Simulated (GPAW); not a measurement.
Band structure of W2C (P-3m1, 3 atoms in the cell).

```yaml
crystal:
  lattice:
    - [3.10167, 0.00000, 0.00000]
    - [-1.55084, 2.68613, 0.00000]
    - [0.00000, 0.00000, 4.72662]
  atoms:
    - { symbol: W, position: [0.33333, 0.66667, 0.74633] }
    - { symbol: W, position: [0.66667, 0.33333, 0.25367] }
    - { symbol: C, position: [0.00000, 0.00000, 0.00000] }
```

Method of the run: PBE, GPAW PAW datasets PBE (gpaw-data 1.0.1) (plane waves; GPAW 25.7.0).

Settings: mode = pw; ecut = 900 eV; xc = PBE; kpts = 10 10 6; mesh shift (steps) = 0 0 0; occupations.name = methfessel-paxton; occupations.width = 0.1 eV; occupations.order = 0; nbands = -7; convergence.forces = 0.001 eV/Å; symmetry.symmorphic = false; symmetry.tolerance = 0.0005; maxiter = 100; bandpath_npoints = 40.

The starting cell comes from a database of computed structures (which also holds hypothetical and non-ambient phases and stackings), without a prior relaxation at this level. Its lattice was rescaled by a random factor within 2.5 % of one. Spin-orbit coupling is off. Spin polarisation is off.

Levels in eV from the Fermi level, bands 13 to 20:
```csv
point,13,14,15,16,17,18,19,20
Γ,-3.95,-1.38,-1.26,-1.26,-1.00,-1.00,0.56,0.56
M,-5.17,-3.30,-1.70,1.34,2.18,2.48,2.91,3.05
K,-4.07,-3.38,-3.38,0.92,0.92,2.17,2.19,2.19
A,-3.09,-2.71,-2.17,-2.17,1.01,1.01,1.58,1.58
L,-3.91,-2.57,-2.40,-0.43,0.29,1.94,2.47,2.73
H,-2.90,-2.64,-2.64,-0.38,0.52,0.52,3.23,3.23
```

Bands cross the Fermi level along this path, so the cell is metallic at this level.
